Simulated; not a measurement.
This concerns the energy of the reaction as written. Reaction: 1/3 cell B + 2/3 cell C → cell A. The sign is products less reactants.

Cell A: a slab of Ir (fcc, Fm-3m) cut along (111), 11 atoms, oblique cell of 5.48 × 2.74 Å (13.0 Å²), symmetry Pm within 0.02 Å, 10.6 Å thick under 16 Å of vacuum, in-plane vectors held at the crystal's; planes from bottom to top: Ir2 × 5 | S, its two faces unlike (dipole correction applied); added, foreign or displaced atoms, above the top plane: S bound to 3 Ir at 2.29–2.34 Å; spin state with PBE: run without spin, k-point mesh 10×19×1.
```
CELL_PARAMETERS angstrom
      5.47502     0.00000     0.00000
      1.36876     2.37076     0.00000
      0.00000     0.00000    26.91779
ATOMIC_POSITIONS crystal
  Ir 0.83370 0.66618 0.29966
  Ir 0.33187 0.66804 0.29963
  Ir 0.00020 0.99974 0.38093
  Ir 0.49977 0.00017 0.38091
  Ir 0.16656 0.33350 0.46366
  Ir 0.66911 0.33092 0.46334
  Ir 0.83400 0.66593 0.54592
  Ir 0.33471 0.66540 0.54682
  Ir 0.99796 0.00205 0.62887
  Ir 0.48092 0.01918 0.63244
  S  0.68453 0.31555 0.69337
```

Cell B: a slab of Ir (fcc, Fm-3m) cut along (111), 21 atoms, hexagonal cell of 5.48 Å (26.0 Å²), symmetry P3m1 within 0.02 Å, 10.6 Å thick under 16 Å of vacuum, in-plane vectors held at the crystal's; planes from bottom to top: Ir4 × 5 | S, its two faces unlike (dipole correction applied); added, foreign or displaced atoms, above the top plane: S bound to 3 Ir at 2.31 Å; spin state with PBE: run without spin, k-point mesh 10×10×1.
```yaml
crystal:
  lattice:
    - [5.47502, 0.00000, 0.00000]
    - [2.73751, 4.74151, 0.00000]
    - [0.00000, 0.00000, 26.91779]
  atoms:
    - { symbol: Ir, position: [0.83333, 0.33333, 0.29941] }
    - { symbol: Ir, position: [0.33403, 0.33194, 0.29951] }
    - { symbol: Ir, position: [0.83194, 0.83403, 0.29951] }
    - { symbol: Ir, position: [0.33403, 0.83403, 0.29951] }
    - { symbol: Ir, position: [0.99996, 0.00009, 0.38069] }
    - { symbol: Ir, position: [0.50000, 0.00000, 0.38111] }
    - { symbol: Ir, position: [0.99996, 0.49996, 0.38069] }
    - { symbol: Ir, position: [0.50009, 0.49996, 0.38069] }
    - { symbol: Ir, position: [0.16845, 0.16578, 0.46330] }
    - { symbol: Ir, position: [0.66578, 0.16578, 0.46330] }
    - { symbol: Ir, position: [0.16667, 0.66667, 0.46384] }
    - { symbol: Ir, position: [0.66578, 0.66845, 0.46330] }
    - { symbol: Ir, position: [0.83333, 0.33333, 0.54603] }
    - { symbol: Ir, position: [0.33336, 0.33328, 0.54640] }
    - { symbol: Ir, position: [0.83328, 0.83336, 0.54640] }
    - { symbol: Ir, position: [0.33336, 0.83336, 0.54640] }
    - { symbol: Ir, position: [0.99684, 0.00632, 0.62984] }
    - { symbol: Ir, position: [0.50000, 0.00000, 0.62721] }
    - { symbol: Ir, position: [0.99684, 0.49684, 0.62984] }
    - { symbol: Ir, position: [0.50632, 0.49684, 0.62984] }
    - { symbol: S, position: [0.16667, 0.66667, 0.69147] }
```

Cell C: a slab of Ir (fcc, Fm-3m) cut along (111), 6 atoms, hexagonal cell of 2.74 Å (6.5 Å²), symmetry P3m1 within 0.02 Å, 10.8 Å thick under 16 Å of vacuum, in-plane vectors held at the crystal's; planes from bottom to top: Ir × 5 | S, its two faces unlike (dipole correction applied); added, foreign or displaced atoms, above the top plane: S bound to 3 Ir at 2.43 Å; spin state with PBE: run without spin, k-point mesh 19×19×1.
```
Ir5S
1.0
    2.73751     0.00000     0.00000
    1.36876     2.37076     0.00000
    0.00000     0.00000    26.91779
Ir S
5 1
Direct
  0.66667   0.66667   0.29920
  0.00000   0.00000   0.38047
  0.33333   0.33333   0.46309
  0.66667   0.66667   0.54603
  0.00000   0.00000   0.63097
  0.33333   0.33333   0.69942
```

Computed with an electronic-structure code (plane waves, PAW), its PAW set soft_1, cutoff 420 eV, 500 eV for r2SCAN. The structures are at rest with PBE, within the held lattices; other levels are single points on them. Neutral cells; Fermi-Dirac smearing of at most 0.10 eV in the solids, energies taken to zero width. The lattices are those relaxed with PBE, so at other levels the solids can be strained, which adds to the spread. Larger cells are relaxed from a start prepared with the learned potential CHGNet till forces fall under 0.03 eV/Å, which some starts already meet. A dispersion term (D3(BJ), or D4 for r2SCAN) was computed beside these levels and is taken off wherever the name lacks it. Space groups of crystals are read within 0.01 Å. Static lattices, no vibrational contributions. Cells are local rest points, mostly with their start's symmetry. Spin-orbit coupling is left out. The d electrons get no Hubbard U. No correction for cell size. The cells' k-point meshes differ in density, so the last digit is unsettled. Cell A has symmetry Pm within 0.02 Å and got no random move, so less symmetric positions, which may lie lower, weren't tried. Cell B has symmetry P3m1 within 0.02 Å and got no random move, so less symmetric positions, which may lie lower, weren't tried. Cell C has symmetry P3m1 within 0.02 Å and got no random move, so less symmetric positions, which may lie lower, weren't tried.

Question: What is the computed value (PBE)?

Answer: -0.66 eV, for 1/3 cell B + 2/3 cell C → cell A.

Question: List the value at the remaining levels and say how far they part.

Answer: 
```
Level   value (eV)  less PBE
------  ----------  --------
r2SCAN       -0.75     -0.09
```

The two levels part by 0.09 eV and agree on the sign: both favour cell A over the mix of cells B and C.

The program is an electronic-structure code.
